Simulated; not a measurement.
```
CELL_PARAMETERS angstrom
     -4.88172     4.89044     4.91989
      4.84039    -4.81742     4.80554
      4.92180     4.85749    -4.84687
ATOMIC_POSITIONS crystal
  Ga 0.50001 0.99868 0.01223
  Ga 0.50851 0.49898 0.49806
  Ga 0.00669 0.50368 0.99895
  In 0.99623 0.00512 0.49594
  Ga 0.71613 0.46086 0.25256
  Ga 0.75034 0.29034 0.53259
  In 0.25225 0.21500 0.97697
  Ga 0.52891 0.74311 0.27952
  Ga 0.95905 0.25496 0.21737
  In 0.78027 0.03509 0.75115
  In 0.75005 0.78246 0.03071
  In 0.47021 0.25690 0.71744
  In 0.24285 0.70525 0.45997
  Ga 0.03940 0.74197 0.78798
  Ga 0.27955 0.53805 0.74757
  Ga 0.22286 0.96614 0.24759
  O  0.51693 0.23356 0.97496
  O  0.46386 0.22845 0.44154
  O  0.27853 0.98992 0.05051
  O  0.04548 0.49482 0.76583
  O  0.23151 0.28828 0.74256
  O  0.46705 0.46586 0.24316
  O  0.73496 0.23223 0.28174
  O  0.99619 0.94377 0.73496
  O  0.76023 0.71486 0.26738
  O  0.53260 0.54767 0.75135
  O  0.71766 0.01162 0.96839
  O  0.94099 0.49485 0.21678
  O  0.53859 0.75674 0.53442
  O  0.27322 0.78042 0.74220
  O  0.96653 0.72324 0.99375
  O  0.23309 0.96233 0.48891
  O  0.78036 0.54642 0.54777
  O  0.48535 0.75822 0.03925
  O  0.04534 0.28587 0.02174
  O  0.74516 0.03501 0.47853
  O  0.20776 0.43943 0.46055
  O  0.27400 0.72680 0.21770
  O  0.01660 0.05236 0.25769
  O  0.74468 0.29067 0.77177
```

The mixing enthalpy is taken against the end members in the bixbyite type (which need not be the stable form of Ga2O3), relaxed in the same cell and mesh.

The numbers are results of PBE (plane waves to 420 eV, PAW), not measurements. Scalar-relativistic, without spin–orbit coupling; PBE gaps are too small against experiment. Its k-point mesh 3×3×3, Fermi–Dirac width 0.01 eV.

Problem. Give the composition and order of this alloy cell, and its volume, bond lengths, mixing enthalpy and gap.

Solution. A 40-atom cell of (In,Ga)2O3 started in the bixbyite structure, site fractions In 0.375, Ga 0.625, short-range order -0.07 in the first shell of the mixed sites (0 is random, a negative value favours unlike neighbours), space group P1 at the end.
volume per atom: 11.57 Å³
Ga–O bonds: 2.047 Å on average, from 1.927 to 2.172 (59; one Ga atom's sixth, clearly longer Ga–O contact is left out of the count, mean and range)
In–O bonds: 2.185 Å on average, from 2.100 to 2.244 (36)
mixing enthalpy per site of the mixed sublattice: 84 meV
departure of the mean lattice parameter from Vegard's line: under 0.15 %, inside the noise of the relaxations
PBE gap over the mesh and listed points off it: 1.42 eV
